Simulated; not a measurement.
A 16-atom cell of (Ga,In)As started in the wurtzite structure, site fractions Ga 0.125, In 0.875, short-range order -0.14 among the nearest mixed sites of the first mixed sublattice (0 is random, a negative value favours unlike neighbours), space group Pm at the end. The mixed sublattice has 8 sites.

The mixing enthalpy is taken against the end members in the wurtzite type (which need not be the stable form of GaAs and InAs), relaxed in the same cell and mesh.

These are PBE (plane waves to 420 eV, PAW) values and carry that method's errors. Spin–orbit coupling is left out; PBE gaps are too small against experiment. Its k-point mesh 3×4×4, Fermi–Dirac width 0.01 eV.

```csv
cell,energy at zero smearing (eV)
GaAs,-69118.652
InAs,-83635.588
GaIn7As8,-81820.889
```

Work out the mixing enthalpy per mixed site and the interaction parameter Ω of a regular solution.

With x = 7/8 of the second end member, ΔH = [-81820.889 − 1/8 × (-69118.652) − 7/8 × (-83635.588)] / 8 = 10.3 meV against the separate end members. Ω = ΔH / x(1 − x) = 94 meV.
